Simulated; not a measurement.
System: spinel CdAl₂O₄. Method: r²SCAN+SOC (plane waves, PAW).

Settings: plane-wave cutoff 560 eV, 8×8×8 k mesh, Fermi–Dirac smearing 0.01 eV, PAW data made under PBE.

Cell (measured lattice):

```
Al2CdO4
1.0
    0.00000     4.17750     4.17750
    4.17750     0.00000     4.17750
    4.17750     4.17750     0.00000
Al Cd O
4 2 8
Direct
  0.62500   0.12500   0.62500
  0.12500   0.62500   0.62500
  0.62500   0.62500   0.12500
  0.62500   0.62500   0.62500
  0.00000   0.00000   0.00000
  0.25000   0.25000   0.25000
  0.39487   0.81539   0.39487
  0.43461   0.85513   0.85513
  0.39487   0.39487   0.81539
  0.85513   0.43461   0.85513
  0.39487   0.39487   0.39487
  0.85513   0.85513   0.85513
  0.81539   0.39487   0.39487
  0.85513   0.85513   0.43461
```

Q: Estimate the band gap that the calculation returns.

A: 
- band gap: 3.47 eV (direct)

Note: cell and atoms aren't relaxed at this level (largest force component 0.08 eV/Å, pressure 1.3 GPa).

Static lattice: no zero-point or thermal effects.

It cost very roughly 8 core-minutes of CPU time.
